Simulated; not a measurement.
Consider MgSe in the rock salt structure (space group Fm-3m, No. 225; a = 5.4722 Å). Axes: x, y, z lie along the cube axes.

Computed with plane-wave PAW DFT at the r2SCAN level (unnamed code 500 eV), no spin-orbit coupling.

A first run, uniaxial strain ε_zz = +0.42 %, gives secant values C11 ≈ 120 GPa and C12 ≈ 37 GPa from its stress. A second run applies biaxial strain +2.99 %, plane normal [001], relaxed out of plane.

### Question
What does linear elasticity predict for −ε⊥/ε∥ in the second run, and what does the run give?

### Answer
Linear elasticity: 2 C12/C11 = 0.62. The run gives 0.56; any difference comes from nonlinear terms at these strains and numerical noise.

Whether these cells are dynamically stable was not tested.
